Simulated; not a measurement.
Starting geometry of a relaxation of a model of partly ordered Ti21O40 on rock-salt TiN (001), as a machine-learned potential (CHGNet) left it. It is a model cell: composition and starting density were chosen by hand.

```yaml
crystal:
  lattice:
    - [8.49380, 0.00000, 0.00000]
    - [0.00000, 8.49380, 0.00000]
    - [0.00000, 0.00000, 19.47421]
  atoms:
    - { symbol: N, position: [0.25701, 0.00736, 0.01488] }
    - { symbol: N, position: [0.00703, 0.26086, 0.01659] }
    - { symbol: N, position: [0.25484, 0.51197, 0.01470] }
    - { symbol: N, position: [0.00189, 0.76193, 0.02173] }
    - { symbol: N, position: [0.75555, 0.01223, 0.02087] }
    - { symbol: N, position: [0.50989, 0.25854, 0.01293] }
    - { symbol: N, position: [0.75328, 0.51878, 0.01422] }
    - { symbol: N, position: [0.50257, 0.75976, 0.02286] }
    - { symbol: N, position: [0.25629, 0.25768, 0.12413] }
    - { symbol: N, position: [0.00595, 0.00895, 0.12705] }
    - { symbol: N, position: [0.25400, 0.75720, 0.12753] }
    - { symbol: N, position: [0.00447, 0.50785, 0.12523] }
    - { symbol: N, position: [0.75507, 0.25947, 0.12558] }
    - { symbol: N, position: [0.50428, 0.00836, 0.12571] }
    - { symbol: N, position: [0.75340, 0.75868, 0.12654] }
    - { symbol: N, position: [0.50434, 0.50622, 0.12527] }
    - { symbol: N, position: [0.25502, 0.00381, 0.23658] }
    - { symbol: N, position: [0.00556, 0.25495, 0.23485] }
    - { symbol: N, position: [0.25534, 0.50558, 0.23602] }
    - { symbol: N, position: [0.00497, 0.75602, 0.23605] }
    - { symbol: N, position: [0.75562, 0.00415, 0.23691] }
    - { symbol: N, position: [0.50517, 0.25510, 0.23484] }
    - { symbol: N, position: [0.75365, 0.50566, 0.23463] }
    - { symbol: N, position: [0.50431, 0.75365, 0.23737] }
    - { symbol: N, position: [0.25684, 0.25267, 0.33896] }
    - { symbol: N, position: [0.00806, 0.00611, 0.34708] }
    - { symbol: N, position: [0.25642, 0.75133, 0.34838] }
    - { symbol: N, position: [0.00529, 0.50121, 0.34045] }
    - { symbol: N, position: [0.75642, 0.25225, 0.34035] }
    - { symbol: N, position: [0.50619, 0.00321, 0.34178] }
    - { symbol: N, position: [0.75704, 0.75157, 0.34575] }
    - { symbol: N, position: [0.50325, 0.49889, 0.34674] }
    - { symbol: Ti, position: [0.00111, 0.00556, 0.01894] }
    - { symbol: Ti, position: [0.25676, 0.25742, 0.01789] }
    - { symbol: Ti, position: [0.00261, 0.51739, 0.01909] }
    - { symbol: Ti, position: [0.25437, 0.76037, 0.02002] }
    - { symbol: Ti, position: [0.50769, 0.00472, 0.01881] }
    - { symbol: Ti, position: [0.75759, 0.25901, 0.02025] }
    - { symbol: Ti, position: [0.50550, 0.51483, 0.01739] }
    - { symbol: Ti, position: [0.75173, 0.76755, 0.01572] }
    - { symbol: Ti, position: [0.00572, 0.25756, 0.12496] }
    - { symbol: Ti, position: [0.25487, 0.00671, 0.12608] }
    - { symbol: Ti, position: [0.00308, 0.75897, 0.12810] }
    - { symbol: Ti, position: [0.25548, 0.50802, 0.12553] }
    - { symbol: Ti, position: [0.50542, 0.25747, 0.12487] }
    - { symbol: Ti, position: [0.75512, 0.00705, 0.12818] }
    - { symbol: Ti, position: [0.50474, 0.75696, 0.12878] }
    - { symbol: Ti, position: [0.75326, 0.51033, 0.12517] }
    - { symbol: Ti, position: [0.00617, 0.00652, 0.23681] }
    - { symbol: Ti, position: [0.25564, 0.25458, 0.23317] }
    - { symbol: Ti, position: [0.00489, 0.50436, 0.23308] }
    - { symbol: Ti, position: [0.25520, 0.75524, 0.23687] }
    - { symbol: Ti, position: [0.50413, 0.00572, 0.23497] }
    - { symbol: Ti, position: [0.75462, 0.25509, 0.23369] }
    - { symbol: Ti, position: [0.50405, 0.50334, 0.23619] }
    - { symbol: Ti, position: [0.75398, 0.75479, 0.23661] }
    - { symbol: Ti, position: [0.00698, 0.25699, 0.34221] }
    - { symbol: Ti, position: [0.26056, 0.00761, 0.34604] }
    - { symbol: Ti, position: [0.00524, 0.74871, 0.34112] }
    - { symbol: Ti, position: [0.25215, 0.49770, 0.34292] }
    - { symbol: Ti, position: [0.50453, 0.24884, 0.34511] }
    - { symbol: Ti, position: [0.75132, 0.00872, 0.34453] }
    - { symbol: Ti, position: [0.50634, 0.75538, 0.34422] }
    - { symbol: Ti, position: [0.75925, 0.49606, 0.34220] }
    - { symbol: Ti, position: [0.34706, 0.90750, 0.73004] }
    - { symbol: Ti, position: [0.75088, 0.53854, 0.90282] }
    - { symbol: Ti, position: [0.65460, 0.93051, 0.84572] }
    - { symbol: Ti, position: [0.76874, 0.74810, 0.45627] }
    - { symbol: Ti, position: [0.24717, 0.97843, 0.90404] }
    - { symbol: Ti, position: [0.02591, 0.82571, 0.60881] }
    - { symbol: Ti, position: [0.45151, 0.11041, 0.52473] }
    - { symbol: Ti, position: [0.28125, 0.47088, 0.72638] }
    - { symbol: Ti, position: [0.75450, 0.72027, 0.74342] }
    - { symbol: Ti, position: [0.01386, 0.26566, 0.90419] }
    - { symbol: Ti, position: [0.24833, 0.52369, 0.90820] }
    - { symbol: Ti, position: [0.13655, 0.35636, 0.51419] }
    - { symbol: Ti, position: [0.83680, 0.20464, 0.59997] }
    - { symbol: Ti, position: [0.00481, 0.00647, 0.45483] }
    - { symbol: Ti, position: [0.51696, 0.48979, 0.45597] }
    - { symbol: Ti, position: [0.25405, 0.75245, 0.45392] }
    - { symbol: Ti, position: [0.54253, 0.25898, 0.90803] }
    - { symbol: Ti, position: [0.05374, 0.12589, 0.73553] }
    - { symbol: Ti, position: [0.61531, 0.21924, 0.72145] }
    - { symbol: Ti, position: [0.74870, 0.56812, 0.61053] }
    - { symbol: Ti, position: [0.42248, 0.71559, 0.60070] }
    - { symbol: O, position: [0.52563, 0.82490, 0.78693] }
    - { symbol: O, position: [0.63005, 0.15960, 0.81248] }
    - { symbol: O, position: [0.50409, 0.48689, 0.90837] }
    - { symbol: O, position: [0.46979, 0.37880, 0.73274] }
    - { symbol: O, position: [0.13686, 0.94254, 0.67958] }
    - { symbol: O, position: [0.49507, 0.26048, 0.44886] }
    - { symbol: O, position: [0.50312, 0.72967, 0.44736] }
    - { symbol: O, position: [0.47556, 0.06310, 0.69472] }
    - { symbol: O, position: [0.25646, 0.27076, 0.91124] }
    - { symbol: O, position: [0.76900, 0.29367, 0.91588] }
    - { symbol: O, position: [0.61769, 0.70420, 0.66308] }
    - { symbol: O, position: [0.01325, 0.76841, 0.44466] }
    - { symbol: O, position: [0.73979, 0.51697, 0.44506] }
    - { symbol: O, position: [0.28471, 0.23438, 0.55538] }
    - { symbol: O, position: [0.03221, 0.03005, 0.91818] }
    - { symbol: O, position: [0.15279, 0.29726, 0.70112] }
    - { symbol: O, position: [0.48396, 0.02506, 0.91103] }
    - { symbol: O, position: [0.85206, 0.12512, 0.69081] }
    - { symbol: O, position: [0.45431, 0.90925, 0.56668] }
    - { symbol: O, position: [0.73036, 0.37589, 0.65815] }
    - { symbol: O, position: [0.54031, 0.55130, 0.55808] }
    - { symbol: O, position: [0.23086, 0.51917, 0.81099] }
    - { symbol: O, position: [0.72024, 0.77261, 0.91197] }
    - { symbol: O, position: [0.76021, 0.56290, 0.80437] }
    - { symbol: O, position: [0.82898, 0.89576, 0.78882] }
    - { symbol: O, position: [0.25456, 0.76321, 0.91207] }
    - { symbol: O, position: [0.98873, 0.22367, 0.81390] }
    - { symbol: O, position: [0.00250, 0.50304, 0.91388] }
    - { symbol: O, position: [0.31706, 0.68527, 0.68979] }
    - { symbol: O, position: [0.77632, 0.97646, 0.44711] }
    - { symbol: O, position: [0.03770, 0.23689, 0.44947] }
    - { symbol: O, position: [0.25680, 0.98279, 0.45548] }
    - { symbol: O, position: [0.19419, 0.73287, 0.56453] }
    - { symbol: O, position: [0.95389, 0.38395, 0.56794] }
    - { symbol: O, position: [0.25502, 0.50843, 0.46067] }
    - { symbol: O, position: [0.64358, 0.16583, 0.56484] }
    - { symbol: O, position: [0.96768, 0.02280, 0.56455] }
    - { symbol: O, position: [0.84104, 0.72311, 0.55157] }
    - { symbol: O, position: [0.23434, 0.00311, 0.79966] }
    - { symbol: O, position: [0.91570, 0.68573, 0.67472] }
```

Computed with PBE, scalar-relativistic without spin-orbit coupling (plane waves to 420 eV, PAW). Sampling: a 2×2×1 Γ-centred mesh; Fermi-Dirac width 0.1 eV; no spin polarisation. The cell may change along c alone.

Bonds are counted up to N-N 1.70 Å, N-Ti 2.42 Å, N-O 1.64 Å, Ti-Ti 3.12 Å, Ti-O 2.56 Å, O-O 1.58 Å. Two cations that share two anions don't count as bonded, nor two that share one unless they lie closer than Ti-Ti 3.04 Å.

What does the relaxation do?

The energy falls by 6 meV/atom in 13 steps, and the largest force component goes from 0.70 to 0.025 eV/Å. Self-consistency was reached. The volume changes by +0.1 %, to 1405.8 Å³ (the energy change holds a step of up to some meV/atom where a fresh plane-wave basis is taken at the new cell). Stress components of up to 4.5 GPa stay. Mean coordination at one set of cut-offs (metal atoms count anions alone where O, N, F or Cl are present; crystal and film together): N 5.78 to 5.78, Ti 5.75 to 5.72, O 3.00 to 2.95.

How do the atoms move (Å, apart from the cell's own change and a common shift)?


| atom | dx | dy | dz |
|---|---|---|---|
| O119 | 0.20 | -0.01 | 0.01 |
| O117 | -0.13 | 0.00 | -0.11 |
| Ti71 | 0.12 | 0.12 | 0.04 |
| Ti74 | -0.16 | -0.06 | 0.02 |
| Ti68 | 0.16 | -0.01 | -0.04 |
| Ti81 | -0.14 | -0.03 | 0.04 |
| Ti84 | -0.10 | 0.08 | -0.01 |
| O87 | -0.10 | -0.06 | 0.05 |
| O86 | -0.05 | -0.07 | 0.09 |
| Ti77 | 0.09 | 0.07 | 0.05 |
| O92 | -0.12 | 0.01 | -0.01 |
| Ti67 | -0.09 | -0.06 | 0.05 |
| O105 | 0.06 | 0.06 | -0.08 |
| O122 | 0.07 | -0.02 | -0.09 |
| O104 | 0.03 | 0.07 | -0.09 |
| Ti79 | -0.03 | 0.03 | -0.10 |
| O99 | 0.09 | 0.06 | 0.00 |
| O121 | 0.09 | 0.05 | 0.03 |
| O110 | -0.09 | -0.03 | 0.04 |
| O108 | 0.03 | -0.09 | 0.03 |
| Ti85 | 0.00 | 0.08 | -0.04 |
| Ti82 | 0.07 | 0.04 | 0.03 |
| Ti65 | -0.08 | -0.02 | 0.04 |
| O107 | 0.09 | 0.00 | 0.01 |
| Ti78 | 0.00 | 0.08 | -0.03 |
| O93 | 0.00 | -0.07 | 0.05 |
| Ti80 | -0.01 | 0.03 | -0.08 |
| Ti83 | -0.02 | -0.07 | 0.05 |
| O118 | 0.05 | 0.03 | -0.07 |
| Ti76 | 0.06 | -0.01 | -0.06 |
| O120 | 0.02 | 0.00 | -0.08 |
| O95 | -0.07 | -0.03 | -0.01 |
| O89 | 0.07 | -0.02 | -0.02 |
| Ti37 | 0.01 | -0.06 | 0.05 |
| O102 | -0.02 | -0.05 | 0.06 |
| Ti69 | -0.04 | -0.01 | 0.07 |
| O98 | -0.04 | 0.05 | 0.03 |
| O125 | -0.01 | 0.07 | 0.01 |
| Ti72 | 0.06 | 0.02 | 0.02 |
| O106 | -0.04 | 0.05 | -0.03 |
| O111 | -0.04 | -0.06 | -0.01 |
| O116 | -0.06 | 0.02 | -0.03 |
| Ti63 | 0.01 | 0.07 | -0.01 |
| Ti58 | 0.00 | 0.04 | -0.05 |
| O113 | 0.02 | -0.06 | 0.00 |
| O101 | 0.05 | 0.03 | 0.02 |
| O96 | -0.03 | 0.05 | 0.02 |
| Ti38 | 0.00 | -0.06 | 0.00 |
| Ti33 | -0.02 | -0.05 | 0.01 |
| Ti70 | 0.02 | 0.02 | -0.05 |
| O124 | -0.02 | 0.02 | 0.05 |
| N5 | -0.01 | -0.02 | -0.05 |
| O114 | 0.00 | -0.02 | -0.05 |
| Ti60 | -0.03 | -0.04 | -0.01 |
| Ti75 | -0.01 | 0.05 | 0.02 |
| Ti39 | 0.01 | 0.04 | 0.03 |
| O103 | 0.05 | 0.00 | -0.02 |
| Ti40 | 0.01 | 0.00 | 0.05 |
| O88 | 0.02 | 0.01 | 0.04 |
| N28 | 0.00 | 0.01 | 0.05 |
| N7 | 0.00 | -0.04 | 0.02 |
| O100 | -0.04 | 0.00 | -0.01 |
| N27 | 0.00 | 0.00 | -0.04 |
| N30 | 0.00 | 0.00 | 0.04 |
| O109 | 0.03 | -0.01 | 0.03 |
| N3 | 0.00 | -0.03 | 0.02 |
| Ti35 | -0.01 | 0.04 | 0.01 |
| Ti43 | 0.01 | -0.01 | 0.04 |
| Ti66 | 0.01 | 0.00 | -0.04 |
| Ti62 | 0.00 | 0.04 | -0.01 |
| Ti64 | 0.01 | -0.03 | 0.01 |
| O90 | 0.03 | 0.01 | -0.01 |
| Ti53 | 0.01 | 0.00 | -0.04 |
| N29 | 0.00 | 0.00 | 0.03 |
| O115 | 0.00 | -0.03 | 0.00 |
| O91 | 0.03 | 0.00 | -0.01 |
| Ti59 | -0.01 | -0.03 | -0.02 |
| Ti73 | 0.03 | 0.00 | -0.01 |
| N6 | -0.03 | -0.01 | 0.02 |
| Ti34 | -0.03 | 0.00 | 0.00 |
| Ti48 | 0.01 | -0.01 | 0.03 |
| Ti61 | 0.01 | -0.03 | -0.01 |
| Ti36 | -0.01 | -0.01 | -0.02 |
| Ti47 | -0.01 | -0.01 | 0.02 |
| Ti41 | 0.00 | 0.00 | 0.03 |
| N23 | 0.01 | -0.01 | 0.02 |
| Ti54 | 0.00 | 0.00 | -0.03 |
| Ti52 | 0.00 | -0.01 | 0.02 |
| N26 | -0.01 | -0.01 | -0.02 |
| N25 | -0.01 | 0.00 | 0.02 |
| N4 | 0.00 | -0.02 | -0.02 |
| Ti57 | -0.01 | 0.02 | -0.01 |
| N2 | -0.01 | -0.01 | 0.02 |
| N16 | 0.00 | 0.01 | 0.02 |
| Ti49 | 0.00 | 0.00 | -0.02 |
| O94 | -0.01 | -0.01 | 0.01 |
| N17 | 0.00 | 0.01 | -0.02 |
| N8 | 0.00 | -0.01 | -0.02 |
| N10 | -0.01 | -0.01 | -0.01 |
| N1 | -0.01 | 0.01 | 0.01 |
| N9 | -0.01 | -0.01 | 0.01 |
| N19 | 0.00 | -0.01 | -0.01 |
| Ti50 | 0.01 | 0.00 | -0.02 |
| N14 | 0.00 | -0.02 | 0.00 |
| N21 | 0.00 | 0.01 | 0.01 |
| N13 | 0.00 | -0.02 | 0.00 |
| O123 | 0.01 | 0.00 | -0.01 |
| Ti44 | 0.00 | 0.00 | -0.02 |
| Ti46 | 0.00 | 0.00 | 0.02 |
| O97 | 0.00 | -0.01 | 0.01 |
| N24 | 0.01 | 0.01 | 0.00 |
| N31 | -0.01 | 0.00 | -0.01 |
| O112 | -0.01 | 0.01 | 0.00 |
| N20 | 0.00 | -0.01 | -0.01 |
| Ti55 | 0.01 | 0.00 | 0.01 |
| Ti45 | -0.01 | 0.00 | -0.01 |
| N32 | 0.00 | 0.01 | 0.00 |
| N15 | 0.01 | -0.01 | 0.01 |
| Ti42 | -0.01 | 0.00 | 0.00 |
| N11 | 0.00 | 0.00 | 0.00 |
| Ti56 | 0.01 | 0.00 | 0.00 |
| N18 | 0.00 | 0.00 | 0.00 |
| Ti51 | 0.00 | 0.00 | 0.00 |
| N22 | 0.00 | 0.00 | 0.00 |
| N12 | 0.00 | 0.00 | 0.00 |
